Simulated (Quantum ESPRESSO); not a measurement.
# Worked example: self-consistent single point of HfMg14Sn (P-6m2, 16 atoms in the cell) in Quantum ESPRESSO

Computed with PBEsol, GBRV 1.5 ultrasoft (PBESOL) pseudopotentials (plane waves; Quantum ESPRESSO).

The input file:

```fortran
&control
    calculation = 'scf'
    prefix = 'scf'
    outdir = './out'
    pseudo_dir = './'
    tprnfor = .true.
    tstress = .true.
/
&system
    ibrav = 4
    A = 6.26362694
    C = 10.23768000
    nat = 16
    ntyp = 3
    ecutwfc = 40
    ecutrho = 320
    occupations = 'smearing'
    smearing = 'fd'
    degauss = 0.0073499
/
&electrons
    conv_thr = 1.0d-9
/
ATOMIC_SPECIES
Mg    24.3050  mg_pbesol_v1.4.uspp.F.UPF
Hf   178.4900  hf_pbesol_v1.uspp.F.UPF
Sn   118.7100  sn_pbesol_v1.4.uspp.F.UPF
ATOMIC_POSITIONS crystal
Mg    0.99787000    0.49893500    0.00000000
Mg    0.50106500    0.00213000    0.00000000
Mg    0.50106500    0.49893500    0.00000000
Mg    0.00497000    0.50248500    0.50000000
Mg    0.49751500    0.99503000    0.50000000
Mg    0.49751500    0.50248500    0.50000000
Mg    0.16280000    0.83720000    0.25407000
Mg    0.67440000    0.83720000    0.74593000
Mg    0.16280000    0.32560000    0.25407000
Mg    0.16280000    0.83720000    0.74593000
Mg    0.67440000    0.83720000    0.25407000
Mg    0.16280000    0.32560000    0.74593000
Mg    0.66666667    0.33333333    0.25698000
Mg    0.66666667    0.33333333    0.74302000
Hf    0.00000000    0.00000000    0.50000000
Sn    0.00000000    0.00000000    0.00000000
K_POINTS automatic
4 4 3  0 0 0
```

Output, abridged:

```
     G-vector sticks info
     --------------------
     sticks:   dense  smooth     PW     G-vecs:    dense   smooth      PW
     Sum        3091    1531    433               227037    80159   11621

     bravais-lattice index     =            4
     lattice parameter (alat)  =      11.8365  a.u.
     unit-cell volume          =    2347.3646 (a.u.)^3
     number of atoms/cell      =           16
     number of atomic types    =            3
     number of electrons       =       166.00
     number of Kohn-Sham states=          100
     kinetic-energy cutoff     =      40.0000  Ry
     charge density cutoff     =     320.0000  Ry
     scf convergence threshold =      1.0E-09
     mixing beta               =       0.7000
     number of iterations used =            8  plain     mixing
     Exchange-correlation= SLA  PW   PSX  PSC
                           (   1   4  10   8   0   0   0)

     crystal axes: (cart. coord. in units of alat)
               a(1) = (   1.000000   0.000000   0.000000 )
               a(2) = (  -0.500000   0.866025   0.000000 )
               a(3) = (   0.000000   0.000000   1.634465 )

     reciprocal axes: (cart. coord. in units 2 pi/alat)
               b(1) = (  1.000000  0.577350 -0.000000 )
               b(2) = (  0.000000  1.154701  0.000000 )
               b(3) = (  0.000000 -0.000000  0.611821 )

     ./mg_pbesol_v1.4.uspp.F.UPF
     Pseudo is Ultrasoft, Zval = 10.0
     Using radial grid of  821 points,  7 beta functions with:
     Q(r) pseudized with  8 coefficients,  rinner =    1.200   1.200   1.200
                                                       1.200   1.200

     ./hf_pbesol_v1.uspp.F.UPF
     Pseudo is Ultrasoft + core correction, Zval = 12.0
     Using radial grid of  921 points,  8 beta functions with:
     Q(r) pseudized with  6 coefficients,  rinner =    1.200   1.200   1.200
                                                       1.200   1.200   1.200
   [... lines left out ...]
        14        Mg     tau(  14) = (   0.5000000   0.2886751   1.2144403  )
        15        Hf     tau(  15) = (   0.0000000   0.0000000   0.8172326  )
        16        Sn     tau(  16) = (   0.0000000   0.0000000   0.0000000  )

     number of k points=     8  Fermi-Dirac smearing, width (Ry)=  0.0073
                       cart. coord. in units 2pi/alat
        k(    1) = (   0.0000000   0.0000000   0.0000000), wk =   0.0416667
        k(    2) = (   0.0000000   0.0000000   0.2039403), wk =   0.0833333
        k(    3) = (   0.0000000   0.2886751   0.0000000), wk =   0.2500000
        k(    4) = (   0.0000000   0.2886751   0.2039403), wk =   0.5000000
        k(    5) = (   0.0000000  -0.5773503   0.0000000), wk =   0.1250000
        k(    6) = (   0.0000000  -0.5773503   0.2039403), wk =   0.2500000
        k(    7) = (   0.2500000   0.4330127   0.0000000), wk =   0.2500000
        k(    8) = (   0.2500000   0.4330127   0.2039403), wk =   0.5000000

     Dense  grid:   227037 G-vectors     FFT dimensions: (  72,  72, 120)

     Smooth grid:    80159 G-vectors     FFT dimensions: (  48,  48,  80)

     Initial potential from superposition of free atoms

     starting charge     158.7968, renormalised to     166.0000

     negative rho (up, down):  1.112E-01 0.000E+00
     Self-consistent Calculation

     iteration #  1     ecut=    40.00 Ry     beta= 0.70
     Davidson diagonalization with overlap
     ethr =  1.00E-02,  avg # of iterations =  6.5

     negative rho (up, down):  1.013E-01 0.000E+00

     total energy              =   -2054.79157437 Ry
     estimated scf accuracy    <      21.71690653 Ry

     iteration #  2     ecut=    40.00 Ry     beta= 0.70
     Davidson diagonalization with overlap
     ethr =  1.00E-02,  avg # of iterations =  7.5

     negative rho (up, down):  9.103E-02 0.000E+00

     total energy              =   -2044.83698549 Ry
     estimated scf accuracy    <     249.66365598 Ry

     iteration #  3     ecut=    40.00 Ry     beta= 0.70
     Davidson diagonalization with overlap
     ethr =  1.00E-02,  avg # of iterations =  6.2

     negative rho (up, down):  9.993E-02 0.000E+00

     total energy              =   -2068.14399287 Ry
     estimated scf accuracy    <       6.11671337 Ry

   [... 8 blocks of this kind left out ...]

     iteration # 12     ecut=    40.00 Ry     beta= 0.70
     Davidson diagonalization with overlap
     ethr =  1.27E-09,  avg # of iterations =  2.0

     negative rho (up, down):  1.105E-01 0.000E+00

     total energy              =   -2069.08030953 Ry
     estimated scf accuracy    <          6.8E-09 Ry

     iteration # 13     ecut=    40.00 Ry     beta= 0.70
     Davidson diagonalization with overlap
     ethr =  4.10E-12,  avg # of iterations =  4.8

     negative rho (up, down):  1.105E-01 0.000E+00
     End of self-consistent calculation

          k = 0.0000 0.0000 0.0000 (  9957 PWs)   bands (ev):

   -68.9769 -68.9750 -68.9750 -68.8787 -68.8787 -68.6304 -68.6304 -68.6283
   -68.6283 -68.6283 -68.6283 -68.2695 -68.2675 -68.2675 -55.1747 -35.9595
   -35.9479 -35.9479 -35.9338 -35.9326 -35.9311 -35.9311 -35.9293 -35.9293
   -35.8421 -35.8421 -35.8420 -35.8420 -35.8403 -35.8400 -35.6155 -35.6154
   -35.6055 -35.6055 -35.6054 -35.6054 -35.5938 -35.5938 -35.5936 -35.5936
   -35.5918 -35.5918 -35.5848 -35.5847 -35.5740 -35.5740 -35.5740 -35.5740
   -35.2625 -35.2553 -35.2526 -35.2526 -35.2392 -35.2392 -35.2057 -35.2057
   -35.1969 -23.8161 -23.8046 -23.8046 -14.3866 -14.3866 -14.3745 -14.3713
   -14.3713  -1.6996   0.4382   1.0374   2.9763   3.8495   3.8495   4.5045
     4.5045   4.5653   4.6643   4.7569   5.5512   5.5512   5.6905   5.7449
     5.7555   5.7555   5.9442   5.9442   6.0467   6.0467   6.1675   6.4476
     8.2824   8.2824   8.9733   9.0912   9.1303   9.1303   9.6696   9.6696
     9.8876  10.1418  10.1418  10.1634

          k = 0.0000 0.0000 0.2039 ( 10035 PWs)   bands (ev):

   -68.9769 -68.9750 -68.9750 -68.8787 -68.8787 -68.6304 -68.6304 -68.6283
   -68.6283 -68.6283 -68.6283 -68.2695 -68.2675 -68.2675 -55.1747 -35.9595
   -35.9479 -35.9479 -35.9338 -35.9326 -35.9311 -35.9311 -35.9293 -35.9293
   -35.8422 -35.8422 -35.8420 -35.8420 -35.8403 -35.8400 -35.6155 -35.6154
   -35.6056 -35.6056 -35.6054 -35.6054 -35.5938 -35.5938 -35.5937 -35.5937
   -35.5918 -35.5918 -35.5849 -35.5845 -35.5740 -35.5740 -35.5740 -35.5740
   -35.2625 -35.2553 -35.2526 -35.2526 -35.2392 -35.2392 -35.2057 -35.2057
   -35.1969 -23.8162 -23.8047 -23.8047 -14.3866 -14.3866 -14.3745 -14.3713
   -14.3713  -1.6784   0.1284   1.6497   2.7737   3.7656   3.8534   3.8534
     4.6245   4.6245   4.8303   4.9243   5.1614   5.1614   5.2761   5.4649
     5.4649   6.0031   6.1651   6.1651   6.8422   6.8422   7.1664   7.3471
     7.8336   8.0745   8.0745   8.1684   8.1684   8.5040   8.8250  10.2003
    10.2003  10.2475  10.2475  10.4729

   [... 6 blocks of this kind left out ...]

     the Fermi energy is     6.8821 ev

   [... lines left out ...]
!    total energy              =   -2069.08030953 Ry
   [... lines left out ...]
     atom    5 type  1   force =     0.00000000   -0.00058655   -0.00000000
     atom    6 type  1   force =    -0.00050797    0.00029328    0.00000000
     atom    7 type  1   force =     0.00075578   -0.00043635   -0.00167491
     atom    8 type  1   force =    -0.00075578   -0.00043635    0.00167491
     atom    9 type  1   force =     0.00000000    0.00087270   -0.00167491
     atom   10 type  1   force =     0.00075578   -0.00043635    0.00167491
     atom   11 type  1   force =    -0.00075578   -0.00043635   -0.00167491
     atom   12 type  1   force =     0.00000000    0.00087270    0.00167491
     atom   13 type  1   force =     0.00000000    0.00000000    0.00102457
     atom   14 type  1   force =     0.00000000    0.00000000   -0.00102457
     atom   15 type  2   force =    -0.00000000   -0.00000000    0.00000000
     atom   16 type  3   force =     0.00000000    0.00000000    0.00000000

     Total force =     0.005040     Total SCF correction =     0.000121

     negative rho (up, down):  1.105E-01 0.000E+00
          total   stress  (Ry/bohr**3)                   (kbar)     P=        8.98
   0.00007264   0.00000000   0.00000000           10.69        0.00        0.00
   0.00000000   0.00007264  -0.00000000            0.00       10.69       -0.00
   0.00000000   0.00000000   0.00003782            0.00        0.00        5.56

   JOB DONE.
```

The run converged in 13 iterations.

The starting cell comes from a database of computed structures (which also holds hypothetical and non-ambient phases and stackings), without a prior relaxation at this level. Its lattice was rescaled by a random factor within 2.5 % of one.

Cost on one core of a shared machine: roughly 7 min.
